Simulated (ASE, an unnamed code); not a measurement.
A thermal frame of LaB6 (CaB6 type), cell La8B48, with the crystal as the starting point [in the CHGNet run: it stayed crystalline; mean temperature 2260 K (target 2240 K); density 4.41 g/cm³, volume +7 % from the start crystal's], from MD with the machine-learned potential CHGNet 0.3.0 in ASE at 2240 K. All values below come from PBE (plane waves, PAW; the unnamed code).

```
Quantity                                           Value
-----------------  -------------------------------------
plane-wave cutoff                                 420 eV
k-points                      one point, (1/4, 1/4, 1/4)
Fermi-Dirac width                               0.193 eV
spin               not polarised; no spin-orbit coupling
```

A check of the k-sampling: on the last frame of the same run a denser mesh moved the PBE forces by 0.068 eV/Å rms, the static pressure by 0.03 GPa and the free energy by 1 meV/atom. CHGNet's forces on these frames are only 0.85 times the DFT ones, so the atoms are displaced more than DFT's own dynamics would at this temperature.

```
CELL_PARAMETERS angstrom
      8.50123     0.00000     0.00000
      0.00000     8.50123     0.00000
      0.00000     0.00000     8.50123
ATOMIC_POSITIONS crystal
  La 0.96075 0.01664 0.92899
  B  0.37419 0.22860 0.13332
  B  0.22909 0.06188 0.19103
  B  0.19502 0.37173 0.17580
  B  0.04737 0.27213 0.11133
  B  0.28270 0.22915 0.31944
  B  0.20196 0.21701 0.01244
  La 0.95224 0.00198 0.41334
  B  0.36582 0.21098 0.67463
  B  0.21192 0.06752 0.64166
  B  0.21841 0.35939 0.66463
  B  0.02950 0.19264 0.63951
  B  0.21828 0.22898 0.80117
  B  0.19873 0.22169 0.51024
  La 0.96541 0.53358 0.94195
  B  0.35972 0.73558 0.15634
  B  0.23158 0.57791 0.15759
  B  0.22772 0.88503 0.25858
  B  0.06400 0.69151 0.19970
  B  0.25839 0.71547 0.31427
  B  0.17506 0.74715 0.03534
  La 0.95039 0.49198 0.41493
  B  0.40891 0.74478 0.65612
  B  0.23733 0.56505 0.65972
  B  0.23848 0.87898 0.68919
  B  0.09936 0.73052 0.64305
  B  0.21983 0.68964 0.80492
  B  0.26490 0.72332 0.51370
  La 0.49190 0.97201 0.91662
  B  0.84531 0.23354 0.13845
  B  0.72388 0.09826 0.10017
  B  0.75683 0.39809 0.20536
  B  0.57105 0.23959 0.16746
  B  0.68204 0.31635 0.35431
  B  0.69338 0.28789 0.03267
  La 0.51840 0.02686 0.43281
  B  0.87132 0.26321 0.64625
  B  0.77889 0.10051 0.66770
  B  0.71778 0.41607 0.65914
  B  0.57670 0.23313 0.64790
  B  0.71829 0.29362 0.80122
  B  0.71760 0.28621 0.52580
  La 0.45645 0.52554 0.93113
  B  0.89218 0.74214 0.23623
  B  0.74458 0.60350 0.20640
  B  0.70297 0.86872 0.19108
  B  0.55595 0.75790 0.16754
  B  0.75022 0.75780 0.34900
  B  0.68134 0.71568 0.03984
  La 0.43895 0.45487 0.42800
  B  0.90314 0.74320 0.69669
  B  0.74976 0.61241 0.70171
  B  0.79508 0.90474 0.68388
  B  0.60253 0.74598 0.70746
  B  0.73655 0.72159 0.87132
  B  0.76168 0.75871 0.54313
```

Give the forces on atoms 11, 16, 18, 20, 21, 22, 31, 33, 41, 42, 46, 48, 50, 52, 54, 56 (eV/Å), the static pressure (no kinetic part).


| atom | Fx Fy Fz |
|---|---|
| B11 | 0.570 2.325 -1.435 |
| B16 | 0.528 1.047 -0.757 |
| B18 | -0.229 0.578 -3.590 |
| B20 | -2.011 -1.867 3.117 |
| B21 | 2.849 -1.273 -1.476 |
| La22 | 1.144 -0.456 1.567 |
| B31 | -2.034 -2.267 2.458 |
| B33 | -0.894 0.292 1.261 |
| B41 | -0.373 -2.725 3.350 |
| B42 | -0.287 -2.519 -1.166 |
| B46 | 2.295 3.767 -1.771 |
| B48 | -1.997 -0.930 2.447 |
| La50 | -0.076 1.455 -0.072 |
| B52 | -0.957 -1.462 -2.008 |
| B54 | 0.429 0.944 -1.545 |
| B56 | -1.818 -0.002 2.160 |
* **static pressure (no kinetic part)**: 1.38 GPa
